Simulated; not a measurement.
HgF2: response to strain

Take HgF₂ in the fluorite structure (space group Fm-3m, No. 225) as the base.

```
CELL_PARAMETERS angstrom
      0.00000     2.76938     2.76938
      2.76938     0.00000     2.76938
      2.76938     2.76938     0.00000
ATOMIC_POSITIONS crystal
  Hg 0.00000 0.00000 0.00000
  F  0.25000 0.25000 0.25000
  F  0.75000 0.75000 0.75000
```

Cartesian axes are those of the cell as printed.

Strains are applied to the cell and any free atomic positions relax; under biaxial strain the out-of-plane vector relaxes too.

Level of theory: Kohn–Sham DFT with the PBEsol functional, run with PAW and 420 eV plane waves, without spin-orbit coupling.

Notes on the quantities. energy relative to the base: free energy F.

```csv
variant,band gap,energy relative to the base,out-of-plane strain
base,0.80 eV,0 meV/atom,–
"biaxial strain −2.50 %, plane normal [001], relaxed out of plane",0.72 eV,+8.5 meV/atom,+2.63 %
"biaxial strain −2.00 %, plane normal [001], relaxed out of plane",0.73 eV,+5.5 meV/atom,+2.08 %
"biaxial strain −1.00 %, plane normal [001], relaxed out of plane",0.77 eV,+1.4 meV/atom,+1.02 %
"biaxial strain −0.50 %, plane normal [001], relaxed out of plane",0.78 eV,+0.3 meV/atom,+0.51 %
"biaxial strain +0.50 %, plane normal [001], relaxed out of plane",0.79 eV,+0.3 meV/atom,-0.48 %
"biaxial strain +1.00 %, plane normal [001], relaxed out of plane",0.78 eV,+1.4 meV/atom,-0.96 %
"biaxial strain +1.50 %, plane normal [001], relaxed out of plane",0.78 eV,+3.0 meV/atom,-1.42 %
"biaxial strain +2.50 %, plane normal [001], relaxed out of plane",0.76 eV,+8.4 meV/atom,-2.30 %
"biaxial strain +3.00 %, plane normal [001], relaxed out of plane",0.75 eV,+12 meV/atom,-2.73 %
```

With Hg present, leaving out spin-orbit coupling can change the band edges. Whether these cells are dynamically stable was not tested.
